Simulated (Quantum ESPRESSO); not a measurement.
Input and output of a self-consistent single point for La2SiO5 (P2_1/c, 32 atoms in the cell) (Quantum ESPRESSO).

Level of theory: LDA (PZ), GBRV 1.5 ultrasoft (LDA) pseudopotentials (plane waves; Quantum ESPRESSO 7.5).

```
La2SiO5
1.0
    9.29981     0.00000     0.00000
    0.00000     7.57011     0.00000
   -2.25461     0.00000     6.63997
La Si O
8 4 20
Direct
  0.48903   0.87500   0.26680
  0.51097   0.12500   0.73320
  0.51097   0.37500   0.23320
  0.48903   0.62500   0.76680
  0.88934   0.34417   0.09378
  0.11066   0.65583   0.90622
  0.11066   0.84417   0.40622
  0.88934   0.15583   0.59378
  0.79905   0.92393   0.04181
  0.20095   0.07607   0.95819
  0.20095   0.42393   0.45819
  0.79905   0.57607   0.54181
  0.61226   0.12656   0.45268
  0.38774   0.87344   0.54732
  0.38774   0.62656   0.04732
  0.61226   0.37344   0.95268
  0.90850   0.75724   0.05265
  0.09150   0.24276   0.94735
  0.09150   0.25724   0.44735
  0.90850   0.74276   0.55265
  0.62043   0.86837   0.99437
  0.37957   0.13163   0.00563
  0.37957   0.36837   0.50563
  0.62043   0.63163   0.49437
  0.79182   0.42776   0.36670
  0.20818   0.57224   0.63330
  0.20818   0.92776   0.13330
  0.79182   0.07224   0.86670
  0.86578   0.46273   0.75111
  0.13422   0.53727   0.24889
  0.13422   0.96273   0.74889
  0.86578   0.03727   0.25111
```

Reference input (self-consistent single point, DFT, LDA (PZ), plane waves, GBRV 1.5 ultrasoft (LDA) pseudopotentials): ecutwfc = 40 Ry; ecutrho = 200 Ry; occupations = fixed; potentials = {La: la_lda_v1.uspp.F.UPF, Si: si_lda_v1.uspp.F.UPF, O: o_lda_v1.2.uspp.F.UPF}; K_POINTS = automatic 2 2 2 0 0 0; nbnd = 120; conv_thr = 1e-10 Ry; mixing_beta = 0.4. This run's input differs from it in these lines:

```diff
@@ -12,4 +12,4 @@
     ntyp = 3
-    ecutwfc = 40
-    ecutrho = 200
+    ecutwfc = 16
+    ecutrho = 80
     occupations = 'fixed'
```

Output, abridged:

```
     Self-consistent Calculation

     iteration #  1     ecut=    16.00 Ry     beta= 0.40

     negative rho (up, down):  6.354E-01 0.000E+00

     total energy              =   -1493.97062017 Ry
     estimated scf accuracy    <       3.17709014 Ry

     iteration #  2     ecut=    16.00 Ry     beta= 0.40

     negative rho (up, down):  6.088E-01 0.000E+00

     total energy              =   -1493.98061864 Ry
     estimated scf accuracy    <       0.74461251 Ry

     iteration #  3     ecut=    16.00 Ry     beta= 0.40

     negative rho (up, down):  5.843E-01 0.000E+00

     total energy              =   -1493.94358140 Ry
     estimated scf accuracy    <       0.15045749 Ry

   [... 10 blocks of this kind left out ...]

     iteration # 14     ecut=    16.00 Ry     beta= 0.40

     negative rho (up, down):  5.704E-01 0.000E+00

     total energy              =   -1493.95172774 Ry
     estimated scf accuracy    <          1.2E-10 Ry

     iteration # 15     ecut=    16.00 Ry     beta= 0.40

     negative rho (up, down):  5.704E-01 0.000E+00
     End of self-consistent calculation

     highest occupied, lowest unoccupied level (ev):     8.0538   12.2813

!    total energy              =   -1493.95172774 Ry
     estimated scf accuracy    <          1.7E-11 Ry

     convergence has been achieved in  15 iterations

     negative rho (up, down):  5.704E-01 0.000E+00

     Forces acting on atoms (cartesian axes, Ry/au):

     atom    1 type  1   force =    -0.00638330    0.00211005    0.01706474
     atom    2 type  1   force =     0.00638330   -0.00211005   -0.01706474
     atom    3 type  1   force =     0.00638330    0.00211005   -0.01706474
     atom    4 type  1   force =    -0.00638330   -0.00211005    0.01706474
     atom    5 type  1   force =    -0.01711863    0.01216819    0.00186517
   [... 23 lines left out ...]
   [... lines left out ...]
     Total force =     0.270407     Total SCF correction =     0.000006
   [... lines left out ...]

     negative rho (up, down):  5.704E-01 0.000E+00
          total   stress  (Ry/bohr**3)                   (kbar)     P=    -1646.11
  -0.01119256   0.00000000   0.00006587        -1646.48        0.00        9.69
   0.00000000  -0.01113100   0.00000000            0.00    -1637.43        0.00
   0.00006587   0.00000000  -0.01124648            9.69        0.00    -1654.41

   JOB DONE.
```

The run converged in 15 iterations. Against the reference run the free energy rises by 5.57 eV/atom, the pressure goes from -4.99 to -164.6 GPa, the largest force goes from 0.230 to 1.738 eV/Å and the gap on the mesh goes from 4.499 to 4.228 eV.

The starting cell comes from a database of computed structures (which also holds hypothetical and non-ambient phases and stackings), without a prior relaxation at this level. The forces above 1 eV/Å come from the lowered cutoff, not from the geometry: at 40 Ry the largest is 0.230 eV/Å. The pressure at the lowered cutoff likewise carries the error of an incomplete plane-wave basis.

Cost on one core of a shared machine: roughly 3 min.
